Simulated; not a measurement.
# Effective masses and thermopower of CdTe (P6_3mc)

Given:

```
CELL_PARAMETERS angstrom
      4.58268     0.00000     0.00000
     -2.29134     3.96872     0.00000
      0.00000     0.00000     7.51635
ATOMIC_POSITIONS crystal
  Cd 0.33333 0.66667 0.00030
  Cd 0.66667 0.33333 0.50030
  Te 0.33333 0.66667 0.37470
  Te 0.66667 0.33333 0.87470
```

The numbers are results of PBEsol with spin-orbit coupling, rigid bands (plane waves, PAW), not measurements. Condition of this run: spin-orbit coupling switched on. How the cell was made: cell and atoms relaxed with PBEsol.

| Property | Result |
|---|---|
| band gap | 0.42 eV |
| electron conductivity mass (300 K, dilute) | 0.061 (x), 0.061 (y), 0.056 (z) mₑ |
| hole conductivity mass (300 K, dilute) | 0.54 (x), 0.54 (y), 0.89 (z) mₑ |
| effective density of states N_c (300 K) | 3.0e17 cm⁻³ |
| effective density of states N_v (300 K) | 1.1e19 cm⁻³ |
| density-of-states mass, electrons | 0.053 mₑ |
| density-of-states mass, holes | 0.57 mₑ |
| Seebeck coefficient, n-type 1e19 cm⁻³, 300 K | -45 μV/K |
| Seebeck coefficient, p-type 1e19 cm⁻³, 300 K | 263 μV/K |
| best p-type power factor at 300 K for τ = 10 fs (best axis; densities from 1e16 to 1e21 cm⁻³ tried, whether or not they can be reached) | 5.1 μW/(cm·K²) at 1e20 cm⁻³ |

Rigid bands; masses and Seebeck coefficients take one relaxation time τ for all states and one kind of carrier; polarons and phonon drag are left out.

CdTe (P6_3mc) is not the form stable at room temperature and pressure; it is a metastable, high-pressure, high- or low-temperature or hypothetical form.
